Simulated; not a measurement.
Worked example: zone-centre phonon calculation of Y (P1, 4 atoms in the cell).

Method of the run: PBE, harder PAW files (source: dft) (plane waves).

```xyz
4
Lattice="3.6212 0.0000 0.0000 -1.8106 3.1361 0.0000 0.0000 0.0000 11.6513" Properties=species:S:1:pos:R:3 pbc="T T T"
Y     -0.0004    -0.0015    -0.0054
Y      0.0145    -0.0144     5.8258
Y     -0.0014     2.1004     2.9157
Y      1.7980     1.0516     8.7409
```

Reference input (self-consistent single point, DFT, PBE, plane waves, harder PAW files (source: dft)): basis.ecutwfc = 30.9 Ry; kpoints.mp_grid.grid = 9 9 3; hamiltonian.xc = pbe; hamiltonian.pseudopotentials = {kind: paw, source: dft}; scf.occupations.method = cold; scf.occupations.width = 0.0073 Ry. This run's input differs from it in these lines:

Input:
```diff
@@ -12,3 +12,3 @@
 basis:
-  ecutwfc: 30.9 Ry
+  ecutwfc: 21.7 Ry
 kpoints:
@@ -25,6 +25,4 @@
     width: 0.0073 Ry
-output:
-  forces: true
-  eigenvalues: true
-  stress: true
+phonons:
+  method: dfpt
```

The program printed (abridged):

```
SCF iter   1: F=—  HF=-15396.806080 eV  |F-HF|=—  |Δ(HF+E_count)|=         —  Δρ=1.30e-2  dr2=3.47e-1  ethr=3.10e-3  ⟨swp⟩=4.2  Hψ=13796  notcnv=0
all-band conjugate gradients solve this SCF's bands
preconditioner: auto → Kerker (q_TF=auto, 2.271 Å⁻¹)
SCF iter   2: F=—  HF=-15396.749738 eV  |F-HF|=—  |Δ(HF+E_count)|=   5.63e-2  S|Δr|=    0.00e0  Δρ=8.29e-3  dr2=1.44e-1  ethr=7.90e-4  ⟨swp⟩=4.7  Hψ=21393  notcnv=0
   [... lines left out ...]
SCF iter   9: F=—  HF=-15396.716953 eV  |F-HF|=—  |Δ(HF+E_count)|=  3.71e-10  S|Δr|=    0.00e0  Δρ=3.80e-7  dr2=1.31e-9  ethr=1.47e-11  ⟨swp⟩=2.4  Hψ=6257  notcnv=0  defer=382
SCF iter  10: F=—  HF=-15396.716953 eV  |F-HF|=—  |Δ(HF+E_count)|=  3.64e-12  S|Δr|=    0.00e0  Δρ=1.35e-7  dr2=4.99e-11  ethr=2.97e-12  ⟨swp⟩=1.0  Hψ=3522  notcnv=0  defer=382
SCF iter  11: F=-15396.716953 eV  HF=-15396.716953 eV  |F-HF|=3.64e-12  |Δ(HF+E_count)|=  1.82e-12  S|Δr|=    0.00e0  Δρ=2.55e-8  dr2=7.53e-13  ethr=1.00e-12  ⟨swp⟩=10.4  Hψ=16802  notcnv=0
SCF 1 converged in 11 iterations: F = -15396.716953 eV  dr2 = 7.53e-13
DFPT response loops at Γ: preconditioner auto → Kerker (q_TF=auto, 2.271 Å⁻¹) (partly filled bands, converged f_vac=0.000) …
phonon interpolation: 16 periodic images of 8 blocks of the force constants (a block to an ordered pair of atoms and a translation) lie up to 7.27e-3 Å farther …
Stability not checked (fill_not_monotonic)
   [... lines left out ...]
Free energy (F): -15396.716953 eV
Fermi energy:    9.445269 eV
   [... lines left out ...]
  ASR residual: 6.155e-5 → 0.000e0 eV/Å²; symmetrization residual: 2.756e-6 eV/Å²
  ASR residual per site (eV/Å²): 3.60e-5 4.26e-5 6.16e-5 5.56e-5
  Γ frequencies (cm⁻¹): 0.00 0.00 0.00 52.04 52.38 54.19 54.39 80.27 80.44 97.02 100.39 135.68
  non-analytic LO–TO correction: not included (Born effective charges unavailable; polar crystals: no LO–TO splitting at Γ)
```

The run converged in 11 iterations. 

Summary of the result:
Free energy E − TS (on the zero of these files): -15396.7170 eV
Fermi level (on the code's own zero): 9.45 eV
Zone-centre frequencies (cm⁻¹; negative means imaginary): 0, 0, 0, 52, 52, 54, 54, 80, 80, 97, 100, 136

The starting cell was generated: these elements placed on a structure prototype, without a prior relaxation; it need not be a known phase or ordering of this composition. Its atoms were displaced at random from the sites of space group no. 194. The cutoff lies below the one recommended for these files.

Cost on one core of a shared machine: roughly 3 min.
